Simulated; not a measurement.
SiC under load (space group P6_3mc), PBEsol with spin-orbit coupling, rigid bands. Condition of this run: hydrostatic pressure 5 GPa (the target of the relaxation). Band gap 2.08 eV, N_c = 1.07e19 cm⁻³ and N_v = 6.78e19 cm⁻³ at 300 K, conductivity masses along y (a = (3.05, 0.00, 0.00) Å; b = (-1.53, 2.64, 0.00) Å; c = (0.00, 0.00, 5.01) Å) of 0.430 mₑ (electrons) and 1.22 mₑ (holes). Take k_BT = 0.02585 eV.

What thermal injection velocity √(2k_BT/πm) limits a ballistic channel along the direction named?

8.20e6 cm/s for electrons and 4.87e6 cm/s for holes, a ratio of √(m_h/m_e) = 1.68, for dilute carriers.

A film of it is 2 nm thick, with its normal along the direction named. Estimate the confinement energies in an infinite well.

ħ²π²/(2m t²) = 0.376 eV·nm²/(m/mₑ × t²) gives 219 meV for electrons and 77.1 meV for holes, so the gap would widen to about 2.38 eV. Finite barriers and nonparabolic bands lower this, and with several valleys or bands the heaviest mass along the normal sets the lowest level, not this average.

What built-in voltage has an abrupt junction with N_A = 1e16 and N_D = 1e18 cm⁻³, all dopants ionised?

V_bi = E_g/e − (k_BT/e) ln(N_c N_v/(N_A N_D)) = 2.08 − 0.02585 × 11.19 = 1.79 V, for the computed gap.

Rigid bands with the computed gap; masses take one relaxation time for all states.
